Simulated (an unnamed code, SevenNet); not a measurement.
For L1₀ (CuAu-type) TiAl, the machine-learned potential SevenNet-l3i5 (trained on PBE and PBE+U data) gives:

```
Item                                    Result
------------------------------  --------------
lattice constant a                     2.824 Å
c axis length                          4.068 Å
elastic constant C11                   162 GPa
elastic constant C44                  62.7 GPa
Voigt–Reuss–Hill shear modulus        39.8 GPa
formation enthalpy              -0.448 eV/atom
```

Q: What does r²SCAN (PAW; the unnamed code) give for the same quantities?

A: 
- lattice constant a: 2.812 Å (falls by 0.4 %)
- lattice parameter c: 4.062 Å (drops by 0.1 %)
- elastic constant C11: 211 GPa (increases by 30 %)
- elastic constant C44: 124 GPa (rises by 98 %)
- Voigt–Reuss–Hill shear modulus: 78.0 GPa (grows by 96 %)
- formation enthalpy: -0.453 eV/atom (moves by -0.005 eV/atom)

For comparison: lattice constant a 2.826 Å (measured, temperature not stated, no zero-point or thermal correction, P4/mmm two-atom cell, a_fct/√2; as tabulated in Zope and Mishin (2003), arXiv:cond-mat/0306298); lattice parameter c 4.077 Å (measured, temperature not stated, no zero-point or thermal correction; as tabulated in Zope and Mishin (2003), arXiv:cond-mat/0306298); elastic constant C11 187 GPa (measured, 0 K, extrapolated to 0 K, Ti-56 at.% Al crystal; axes of the face-centred tetragonal cell; as tabulated in Qi et al. (2023), arXiv:2305.11825); elastic constant C44 109 GPa (measured, 0 K, extrapolated to 0 K, Ti-56 at.% Al crystal; axes of the face-centred tetragonal cell; as tabulated in Qi et al. (2023), arXiv:2305.11825); formation enthalpy -0.38 eV/atom (measured, temperature not stated, no zero-point or thermal correction; as tabulated in Zope and Mishin (2003), arXiv:cond-mat/0306298).

The computed C11 values are along the a axis of the two-atom cell, which runs along the basal face diagonal of the face-centred tetragonal cell. They are therefore not the same constant as the measured C11 and shouldn't be compared with it directly. C44 is the same in both settings.

Changes are worked out from the printed values.

Unless a cell is named, each level is at its own relaxed cell (SevenNet-l3i5 16.22, r²SCAN 16.06 Å³/atom).

The crystal itself was run without spin with r²SCAN; a magnetic state was not tried in these runs.

The unnamed code's density-functional and Hartree–Fock values are scalar-relativistic unless marked +SOC, with PAW data made under PBE.
